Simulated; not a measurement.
An input (Kohn–Sham DFT with the PBE functional, run with PAW and 420 eV plane waves, scalar-relativistic without spin-orbit coupling, earlier PAW set):

Input:
```yaml
crystal:
  lattice:
    - [0, 2.2082487173, 2.1963241742]
    - [2.2082487173, 0, 2.1963241742]
    - [2.2082487173, 2.2082487173, 0]
  atoms:
    - { symbol: N, position: [0, 0, 0] }
    - { symbol: Ta, position: [0.5, 0.5, 0.5] }
basis: { ecutwfc: 420, ecutrho_ratio: 4, xc_grid: 2, fft_grid_basis: typed }
kpoints: { mp_grid: { grid: [23, 23, 23] } }
hamiltonian:
  xc: pbe
  dispersion: none
  pseudopotentials: { paw: { folder: ./paw }, kind: paw }
scf: { occupations: { method: fermi_dirac, width: 0.1 }, convergence: { dr2_threshold: 0.0000000002 } }
relax: { f_tol: 0.005, max_steps: 50 }
output: { forces: true, stress: true }
checkpoint: { write: state.ck, write_every: 1000 }
```

Which symmetry and how many k-points will the program report, and about how many plane waves at Γ?

Space group I4/mmm (ITA 139) with 16 operations, k-points 936 of 12167, and 411 plane waves at Γ.

And the final pressure?

1.83 GPa (compression positive).

The cells carry an imposed strain or load. Whether these cells are dynamically stable was not tested. The final runs are not spin-polarised. The cell was made from TaN in the rock salt structure (space group Fm-3m, No. 225) by this change: uniaxial strain ε_zz = −0.54 %. This is not the structure that TaN has at room temperature and ambient pressure.
